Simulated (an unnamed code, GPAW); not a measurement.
A GPAW input for a self-consistent single point of MgAl (Pm-3m, 2 atoms in the cell) (DFT PBEsol, plane waves, GPAW PAW datasets PBEsol (made by gpaw-setup)):

```python
from ase import Atoms
from ase.units import GPa
from gpaw import GPAW, PW

atoms = Atoms(['Mg', 'Al'],
              cell=[[3.330441, 0.000000, 0.000000],
                    [0.000000, 3.330441, 0.000000],
                    [0.000000, 0.000000, 3.330441]],
              scaled_positions=[[0.500000, 0.500000, 0.500000],
                                [0.000000, 0.000000, 0.000000]],
              pbc=True)

calc = GPAW(mode=PW(850),
            xc='PBEsol',
            kpts=(13, 13, 13),
            occupations={'name': 'methfessel-paxton', 'width': 0.2, 'order': 0},
            nbands=-6,
            convergence={'density': 1e-05},
            symmetry={'symmorphic': False, 'tolerance': 0.0005},
            maxiter=100,
            txt='-')

atoms.calc = calc

energy = atoms.get_potential_energy()
print('Energy (eV):', round(energy, 6))
forces = atoms.get_forces()
print('Forces (eV/Ang):')
print(forces.round(5))
stress = atoms.get_stress()
print('Stress (GPa, Voigt):', (stress / GPa).round(4))
```

Question: Translate this input to the unnamed code.

Answer: This is the input that was run; spellings and numerical settings could be chosen otherwise.

Unnamed-code input:
```yaml
crystal:
  lattice:
    - [3.330441, 0.000000, 0.000000]
    - [0.000000, 3.330441, 0.000000]
    - [0.000000, 0.000000, 3.330441]
  atoms:
    - { symbol: Mg, position_ang: [1.665220, 1.665220, 1.665220] }
    - { symbol: Al, position_ang: [0.000000, 0.000000, 0.000000] }
basis:
  ecutwfc: 30.9 Ry
kpoints:
  mp_grid: { grid: [13, 13, 13] }
hamiltonian:
  xc: pbesol
  pseudopotentials: { paw: { folder: ./paw }, kind: paw }
scf:
  occupations: { method: gaussian, width: 0.0147 Ry }
output:
  forces: true
  eigenvalues: true
  stress: true
```

Basis settings and potentials, where a program has them, do not carry over. This input uses DFT, PBEsol, plane waves, PAW files made with PBE. The width in Ry is rounded to four decimals. Both were run: pressure 1.90 GPa in GPAW and 1.83 in the unnamed code. The unnamed code's pressure is the one without its finite-basis correction.

On GPAW: the starting cell comes from a database of computed structures (which also holds hypothetical and non-ambient phases and stackings), without a prior relaxation at this level. Its lattice was rescaled by a random factor within 2.5 % of one. For this run, on top of that: lattice scaled by 0.98.

On the unnamed code: the starting cell comes from a database of computed structures (which also holds hypothetical and non-ambient phases and stackings), without a prior relaxation at this level. Its lattice was rescaled by a random factor within 2.5 % of one. For this run, on top of that: lattice scaled by 0.98.
